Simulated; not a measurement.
The starting structures come from a database of crystals and need not be the phases stable at ambient conditions.

 Where the default PAW files enter, the runs use the earlier of the program's two default sets.

Here is the system:

```xyz
4
Lattice="3.9966 0.0000 0.0000 0.0000 6.5868 0.0000 1.9983 0.0000 3.4612" Properties=species:S:1:pos:R:3 pbc="T T T"
Be     3.9966     3.2906     2.3075
Be     1.9983     6.5839     1.1537
Te     3.9966     0.8262     2.3075
Te     1.9983     4.1196     1.1537
```

Space group of this cell: P6_3mc, wurtzite. The cell is taken as given.

Method: r2SCAN (plane waves, PAW).

The current runs along the normal of the first two printed vectors; no spin-orbit coupling. Scaled by the factor s: all lengths (ions clamped). The meshes follow the cell: 10×6×10 and 8×6 across at s = 0.98, 10×6×10 and 8×6 across at s = 1.00, 8×6×8 and 8×6 across at s = 1.02.

| s | mean pressure (GPa) | band gap (eV) |
|---|---|---|
| 0.98 | 3.6 | 2.47 |
| 1.00 | -0.4 | 2.59 |
| 1.02 | -3.4 | ? |

**Question.** Take the slope of the band gap against ln s from the two given rows, extrapolate to s = 1.02, and say what the run there gives.

**Answer.** Slope = (2.47 − 2.59) / ln 0.98 = 5.94 eV. The line gives 2.59 + (5.94) × ln 1.02 = 2.71 eV. The run gives 2.68 eV, slightly under the line. The gaps are read on each run's k-mesh, which is coarser at s = 1.02, and the slope rests on rounded gaps, so this small difference can't be put down to strain alone.
